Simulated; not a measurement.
An input for TaN(111), Ta-ended-slab alone, frozen as in the stack:

Input:
```yaml
crystal:
  lattice:
    - [5.220330284, -0.000000028, 0.0]
    - [-2.610165117, 4.520938656, 0.0]
    - [0.0, 0.0, 34.846]
  atoms:
    - { symbol: Ta, position: [0.329251752, 0.332453467, 0.258358841] }
    - { symbol: Ta, position: [0.667546533, 0.996798285, 0.258358841] }
    - { symbol: Ta, position: [0.003201715, 0.670748248, 0.258358841] }
    - { symbol: N, position: [0.347208933, 1.016877356, 0.294879106] }
    - { symbol: N, position: [0.669668423, 0.652791067, 0.294879106] }
    - { symbol: N, position: [-0.016877356, 0.330331577, 0.294879106] }
    - { symbol: Ta, position: [0.0, 0.0, 0.331779525] }
    - { symbol: Ta, position: [0.333333333, 0.666666667, 0.329047679] }
    - { symbol: Ta, position: [0.666666667, 0.333333333, 0.338001508] }
    - { symbol: N, position: [0.313810635, 0.341923613, 0.369421723] }
    - { symbol: N, position: [0.658076387, 0.971887022, 0.369421723] }
    - { symbol: N, position: [0.028112978, 0.686189365, 0.369421723] }
    - { symbol: Ta, position: [0.349355876, 1.020201439, 0.407095129] }
    - { symbol: Ta, position: [0.670845563, 0.650644124, 0.407095129] }
    - { symbol: Ta, position: [-0.020201439, 0.329154437, 0.407095129] }
    - { symbol: N, position: [0.0, 0.0, 0.445394881] }
    - { symbol: N, position: [0.333333333, 0.666666667, 0.44219825] }
    - { symbol: N, position: [0.666666667, 0.333333333, 0.448930807] }
    - { symbol: Ta, position: [0.331620281, 0.340529249, 0.483558173] }
    - { symbol: Ta, position: [0.659470751, 0.991091033, 0.483558173] }
    - { symbol: Ta, position: [0.008908967, 0.668379719, 0.483558173] }
  symmetry: { detect: true }
basis:
  ecutwfc: 420
  ecutrho_ratio: 4
  xc_grid: 2
kpoints:
  mp_grid: { grid: [7, 7, 1] }
hamiltonian:
  xc: pbe
  dispersion: d3bj
  pseudopotentials: { kind: paw }
scf:
  n_extra_bands: 31
  occupations: { method: fermi_dirac, width: 0.05 }
output:
  forces: true
  eigenvalues: true
efield:
  axis: 3
  dipole_correction: true
```

Computed with PBE+D3(BJ) (plane waves to 420 eV, PAW). Spin–orbit coupling is left out; the runs are not spin-polarised. Its k-point mesh 7×7×1, Fermi–Dirac width 0.05 eV. A dipole correction is on.

Problem. Write the closing report of this run, without the band table and long remarks, to eight decimals at most.

Solution. 
```
SCF converged after 9 iterations
Free energy (F): -122658.791079 eV
Harris-Foulkes:  -122658.791079 eV  (|F-HF|=3.86e-8)
Internal energy: -122658.675684 eV  (E = F + TS)
E sigma→0 (E₀):  -122658.733382 eV
Entropy (-TS):   -0.115395 eV (-5.495 meV/atom)
Fermi energy:    2.716566 eV
Dipole field:    D = -0.002954 V/Å  (p = -0.013426 e·Å, saw-weighted, corrected)
Work function:   Φ+ = 5.1257 eV   Φ− = 5.0228 eV
Levels:          The Fermi level and band energies are counted from a zero that moves with the ramp; work functions are not
--- Per-component energies (eV) ---
  E_band       = -4376.002803
  E_kinetic    = 5603.682820
  E_local      = -475254.122150  (includes V_loc(G=0)·N_el)
  E_nonlocal   = 582.471893
  E_hartree    = 234686.355955
  E_xc         = -3170.938544
  E_vxc        = -3148.143974  (∫ρ·V_xc dr)
  E_paw        = -101908.455467  (= ΣΔE_a)
  E_vpaw       = -1532.574347  (= ΣTr[D̂ρ^β])
  E_aug_tail   = 0.002758  (compensation charges beyond the density's cutoff)
  E_efield     = 0.000020  (sawtooth field / dipole correction)
  E_vefield    = -0.012239  (∫n·V_field dr)
  E_ewald      = 216810.632187
  E_disp       = -8.305157  (pairwise vdW)
  E_smearing   = -0.115395  (= −TS)
  E_closure    = 0.000000  (closes the sum)
  Σ components = -122658.791079   (vs F -122658.791079, Δ=0.00e0)
--- Forces (eV/Å), atoms counted from 1 ---
  atom   1  Ta    -0.00414201     0.01904842    -0.07860616
  atom   2  Ta    -0.01442541    -0.01311130    -0.07860616
  atom   3  Ta     0.01856742    -0.00593712    -0.07860616
  atom   4  N     -0.02364267    -0.01773841    -0.02394802
  atom   5  N     -0.00354058     0.02934435    -0.02394802
  atom   6  N      0.02718325    -0.01160594    -0.02394802
  atom   7  Ta     0.00000000     0.00000000     0.10646897
  atom   8  Ta     0.00000000    0.00000000     0.13506649
  atom   9  Ta     0.00000000     0.00000000     0.05563172
  atom  10  N      0.01375851    -0.02849427     0.10897711
  atom  11  N      0.01779751     0.02616236     0.10897711
  atom  12  N     -0.03155602     0.00233191     0.10897711
  atom  13  Ta    -0.12048846     0.05530738    -0.07823577
  atom  14  Ta     0.10814183     0.07669238    -0.07823577
  atom  15  Ta     0.01234663    -0.13199976    -0.07823577
  atom  16  N      0.00000000    0.00000000    -0.01819558
  atom  17  N      0.00000000    0.00000000     0.66130671
  atom  18  N      0.00000000     0.00000000     0.04969253
  atom  19  Ta     0.12300946    -0.38307817    -0.25818547
  atom  20  Ta     0.27025070     0.29806840    -0.25818547
  atom  21  Ta    -0.39326016     0.08500977    -0.25818547
  max |Σ_I F_I| component: 2.41e-5 eV/Å
```

Cost: about 60 core-seconds (a rough figure).
